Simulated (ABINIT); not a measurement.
Band structure of PtTe2 (P-3m1, 3 atoms in the cell).

```
PtTe2
1.0
    2.01500    -3.49008     0.00000
    2.01500     3.49008     0.00000
    0.00000     0.00000     5.22000
Te Pt
2 1
Direct
  0.33333   0.66667   0.25400
  0.66667   0.33333   0.74600
  0.00000   0.00000   0.00000
```

Level of theory: PBE, PAW (JTH v2.0 PBE PAW) (plane waves; ABINIT).

Settings: pseudos = [Te.GGA_PBE-JTH.xml, Pt.GGA_PBE-JTH.xml]; ecut = 21 Ha; pawecutdg = 42 Ha; pawxcdev = 0; occopt = 7; tsmear = 0.2 eV; ngkpt = 10 10 7; nshiftk = 1; shiftk = 0 0 0; potentials = JTH v2.0 PBE PAW; kptopt = 1; nstep = 80; tolvrs1 = 1e-12.

The starting cell has typed, rounded lattice constants, without a prior relaxation at this level. Spin-orbit coupling is off. Spin polarisation is off.

Levels in eV from the Fermi level, bands 8 to 15:
| point | 8 | 9 | 10 | 11 | 12 | 13 | 14 | 15 |
|---|---|---|---|---|---|---|---|---|
| Γ | -2.67 | -0.55 | -0.55 | 1.07 | 1.07 | 1.43 | 2.73 | 4.30 |
| M | -3.49 | -3.47 | -3.45 | -2.88 | 0.19 | 2.55 | 3.78 | 5.41 |
| K | -3.72 | -2.11 | -1.93 | -1.93 | -0.17 | -0.17 | 2.78 | 6.61 |
| A | -2.30 | -1.39 | -1.16 | -1.16 | 2.24 | 2.24 | 4.20 | 5.14 |
| L | -3.48 | -3.26 | -2.55 | -0.78 | 0.53 | 1.37 | 4.29 | 4.41 |
| H | -4.10 | -3.56 | -2.71 | -2.71 | 2.43 | 2.43 | 5.93 | 6.88 |

Bands cross the Fermi level along this path, so the cell is metallic at this level.
